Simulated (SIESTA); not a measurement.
**Worked example: self-consistent single point of Mg3Sb2 (P-3m1, 5 atoms in the cell) in SIESTA**

Method: GGA PBE, numerical atomic orbitals DZP, PseudoDojo PBE standard norm-conserving potentials (rewritten from UPF to PSML) in SIESTA.

Input as run:

```
# files in the folder: Mg.psml Sb.psml (PseudoDojo PBE standard)
SystemName  Mg3Sb2
SystemLabel siesta

NumberOfAtoms                5
NumberOfSpecies              2
%block ChemicalSpeciesLabel
  1 12 Mg
  2 51 Sb
%endblock ChemicalSpeciesLabel
LatticeConstant              1.0 Bohr
%block LatticeVectors
     4.308575564   -7.462671783    0.000000000
     4.308575564    7.462671783    0.000000000
     0.000000000    0.000000000   13.662719881
%endblock LatticeVectors
AtomicCoordinatesFormat      Bohr
%block AtomicCoordinatesAndAtomicSpecies
     0.000000000    0.000000000    0.000000000  1
     4.308575564    2.487557311    8.662164405  1
     4.308575564   -2.487557311    5.000555476  1
     4.308575564    2.487557311    3.115100133  2
     4.308575564   -2.487557311   10.547619748  2
%endblock AtomicCoordinatesAndAtomicSpecies

XC.functional                GGA
XC.authors                   PBE
PAO.BasisSize                DZP
PAO.EnergyShift              0.005 Ry
MeshCutoff                   350 Ry
%block kgrid.MonkhorstPack
    5   0   0  0.0
    0   5   0  0.0
    0   0   3  0.0
%endblock kgrid.MonkhorstPack
OccupationFunction           FD
ElectronicTemperature        20.0 meV

MaxSCFIterations             150
SCF.Mixer.Method             Broyden
SCF.Mixer.Weight             0.2
SCF.Mixer.History            6
SCF.DM.Tolerance             1.0E-04
Diag.ParallelOverK           true
WriteForces                  true
```

Log, with long lists cut:

```
reinit: Reading from file input.fdf

reinit: System Name: Mg3Sb2
reinit: System Label: siesta

coor:   Atomic-coordinates input format  =     Cartesian coordinates
coor:                                            (in Bohr units)

siesta: Atomic coordinates (Bohr) and species
siesta:      0.00000   0.00000   0.00000  1        1
siesta:      4.30858   2.48756   8.66216  1        2
siesta:      4.30858  -2.48756   5.00056  1        3
siesta:      4.30858   2.48756   3.11510  2        4
siesta:      4.30858  -2.48756  10.54762  2        5

siesta: System type = bulk

initatomlists: Number of atoms, orbitals, and projectors:      5    63    88

siesta: ******************** Simulation parameters ****************************
redata: Spin configuration                          = none
redata: Time-Reversal Symmetry                      = T
redata: Number of Atomic Species                    =        2
redata: Mesh Cutoff                                 =   350.0000 Ry
redata: Net charge of the system                    =     0.0000 |e|
redata: Min. number of SCF Iter                     =        0
redata: Max. number of SCF Iter                     =      150
redata: SCF convergence failure will abort job
redata: SCF mix quantity                            = Hamiltonian
redata: Mix DM or H after convergence               =   F
redata: Recompute H after scf cycle                 =   F
redata: Mix DM in first SCF step                    =   T
redata: No kicks to SCF
redata: DM Mixing Weight for Kicks                  =     0.5000
redata: Require Harris convergence for SCF          =   F
redata: Harris energy tolerance for SCF             =     0.000100 eV
redata: Require DM convergence for SCF              =   T
redata: DM tolerance for SCF                        =     0.000100
redata: Require EDM convergence for SCF             =   F
redata: EDM tolerance for SCF                       =     0.001000 eV
redata: Require H convergence for SCF               =   T
redata: Hamiltonian tolerance for SCF               =     0.001000 eV
redata: Require (free) Energy convergence for SCF   =   F
redata: (free) Energy tolerance for SCF             =     0.000100 eV
redata: Using DFT-D3 dispersion                     =   F
redata: Using Saved Data (generic)                  =   F
redata: Method of Calculation                       = Diagonalization
redata: Electronic Temperature                      =   232.0904 K
redata: Number of TDED substeps                     =        3
redata: Dynamics option                             = Single-point calculation
redata: Save all siesta data in one NC              =   F
redata: ***********************************************************************

%block SCF.Mixers
  Broyden
%endblock SCF.Mixers

%block SCF.Mixer.Broyden
  # Mixing method
  method broyden

  # Mixing options
  weight 0.2000
  weight.linear 0.2000
  weight.prime 0.2000
  history 6
%endblock SCF.Mixer.Broyden

DM_history_depth set to one: no extrapolation allowed by default for geometry relaxation
Size of DM history Fstack: 1
Total number of electrons:    60.000000
Total ionic charge:    60.000000

* ProcessorY, Blocksize:    1  64

* Orbital distribution balance (max,min):    63    63

 Kpoints in:           45 . Kpoints trimmed:           38

siesta: k-grid: Number of k-points = 38
siesta: k-points from Monkhorst-Pack grid
siesta: k-cutoff (effective) =    10.845 Ang
siesta: k-point supercell and displacements
siesta: k-grid:     5     0     0      0.000
siesta: k-grid:     0     5     0      0.000
siesta: k-grid:     0     0     3      0.000

diag: Algorithm                                     = D&C
diag: Parallel over k                               =   F
diag: Use parallel 2D distribution                  =   F
diag: Parallel block-size                           = 64
diag: Parallel distribution                         =     1 x     1
diag: Used triangular part                          = Lower
diag: Absolute tolerance                            =  0.100E-15
diag: Orthogonalization factor                      =  0.100E-05
diag: Memory factor                                 =  1.0000

superc: Internal auxiliary supercell:     5 x     5 x     3  =      75
superc: Number of atoms, orbitals, and projectors:    375   4725   6600

                        Single-point calculation

superc: Internal auxiliary supercell:     5 x     5 x     3  =      75
superc: Number of atoms, orbitals, and projectors:    375   4725   6600

outcell: Unit cell vectors (Ang):
        2.280000   -3.949076    0.000000
        2.280000    3.949076    0.000000
        0.000000    0.000000    7.230000

outcell: Cell vector modules (Ang)   :    4.560000    4.560000    7.230000
outcell: Cell angles (23,13,12) (deg):     90.0000     90.0000    120.0000
outcell: Cell volume (Ang**3)        :    130.1963
new_DM -- step:     1
Initializing Density Matrix...

Attempting to read DM from file... Failed...
DM filled with atomic data:

InitMesh: MESH = 48 x 48 x 90 = 207360
InitMesh: Mesh cutoff (required, used) =   350.000   408.313 Ry

stepf: Fermi-Dirac step function

        iscf     Eharris(eV)        E_KS(eV)     FreeEng(eV)     dDmax    Ef(eV) dHmax(eV)
   scf:    1    -9784.654694    -9795.310756    -9795.310756  1.752554 -3.660079  4.890054
   scf:    2    -9795.905135    -9795.632263    -9795.632263  0.048732 -3.608891  3.912661
   scf:    3    -9795.993143    -9795.847249    -9795.848359  0.062880 -3.571442  1.428786
   scf:    4    -9795.871758    -9795.863473    -9795.864932  0.029879 -3.638883  0.425415
   scf:    5    -9795.870453    -9795.868192    -9795.869685  0.017988 -3.667492  0.069546
   scf:    6    -9795.868503    -9795.868429    -9795.869912  0.002070 -3.671568  0.007466
   scf:    7    -9795.868431    -9795.868430    -9795.869913  0.000345 -3.672308  0.010826
   scf:    8    -9795.868432    -9795.868431    -9795.869915  0.000286 -3.672471  0.003253
   scf:    9    -9795.868430    -9795.868431    -9795.869916  0.000123 -3.672602  0.000642
   scf:   10    -9795.868431    -9795.868431    -9795.869916  0.000049 -3.672700  0.000302

SCF Convergence by DM+H criterion
max |DM_out - DM_in|         :     0.0000486606
max |H_out - H_in|      (eV) :     0.0003024321
SCF cycle converged after 10 iterations

Using DM_out to compute the final energy and forces

siesta: E_KS(eV) =            -9795.8684

siesta: E_KS - E_eggbox =     -9795.8684

siesta: Atomic forces (eV/Ang):
     1    0.000000   -0.000000    0.000000
     2   -0.000000    0.000134    0.065527
     3   -0.000000   -0.000134   -0.065527
     4   -0.000000    0.000085   -0.400837
     5   -0.000000   -0.000085    0.400837
   Tot   -0.000000    0.000000   -0.000000
   Max    0.400837
   Res    0.148308    sqrt( Sum f_i^2 / 3N )
   Max    0.400837    constrained

Stress tensor Voigt[x,y,z,yz,xz,xy] (kbar):      -35.07      -35.86      -28.72        0.00        0.00       -0.00
(Free)E + p*V (eV/cell)    -9793.1708
Target enthalpy (eV/cell)    -9795.8699

siesta: Program's energy decomposition (eV):
siesta: Ebs     =     -2117.131395
siesta: Eions   =     10343.295660
siesta: Ena     =       823.171108
siesta: Ekin    =      5636.150783
siesta: Enl     =     -4054.368281
siesta: Eso     =         0.000000
siesta: Edftu   =         0.000000
siesta: DEna    =        21.259436
siesta: DUscf   =         1.605031
siesta: DUext   =         0.000000
siesta: Ex      =     -1773.894211
siesta: Ec      =      -106.496636
siesta: Exc     =     -1880.390847
siesta: Eharris =     -9795.868431
siesta: Etot    =     -9795.868431
siesta: FreeEng =     -9795.869916

siesta: Atomic forces (eV/Ang):
siesta:      1    0.000000   -0.000000    0.000000
siesta:      2   -0.000000    0.000134    0.065527
siesta:      3   -0.000000   -0.000134   -0.065527
siesta:      4   -0.000000    0.000085   -0.400837
siesta:      5   -0.000000   -0.000085    0.400837
siesta: ----------------------------------------
siesta:    Tot   -0.000000    0.000000   -0.000000

siesta: Stress tensor (static) (eV/Ang**3):
siesta:    -0.021891   -0.000000    0.000000
siesta:    -0.000000   -0.022380    0.000002
siesta:     0.000000    0.000002   -0.017923

siesta: Cell volume =        130.196292 Ang**3

siesta: Pressure (static):
siesta:                Solid            Molecule  Units
siesta:           0.00022579          0.00017827  Ry/Bohr**3
siesta:           0.02073126          0.01636840  eV/Ang**3
siesta:          33.21514753         26.22507239  kBar
```

The run converged in 10 iterations.

The starting cell has typed, rounded lattice constants, without a prior relaxation at this level. Values carry the incompleteness of an atom-centred basis. With a pressure of about 3 GPa the cell is away from its equilibrium volume at this level. The run gives no clean gap (levels at the Fermi energy touch, overlap or are partly filled at this smearing), which alone does not show that the compound is a metal.
